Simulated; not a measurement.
Consider a 16-atom supercell of KF in the rock salt structure (space group Fm-3m, No. 225; a = 5.3189 Å) at its relaxed geometry.

Level of theory: r2SCAN (plane waves to 500 eV, PAW, no SOC), earlier PAW set.

Base values:

- Pressure = 0.0 GPa
- Mean distance from the defect site to its nearest host atoms = 2.66 Å

Modification: one K atom is removed, atoms relaxed at fixed cell, starting from a slightly rattled geometry.

Question: Predict the new pressure.

Answer: The pressure goes from zero to 0.4 GPa.

Question: Predict the new mean distance from the defect site to its nearest host atoms.

Answer: The mean distance from the defect site to its nearest host atoms increases by 0.15 Å, from 2.66 Å to 2.81 Å.

The magnetic state is the one reached from the starting moments; the real material's order can differ, and small cells can't hold many antiferromagnetic ones. The cell is small, so the values are those of an ordered compound at a high defect concentration; dilute-limit values will differ. A case with no gap was solved on a k-mesh chosen for an insulator, which is coarse for it. The defect cell is spin-polarised and ends with 1.0 μB.

The program is an electronic-structure code.
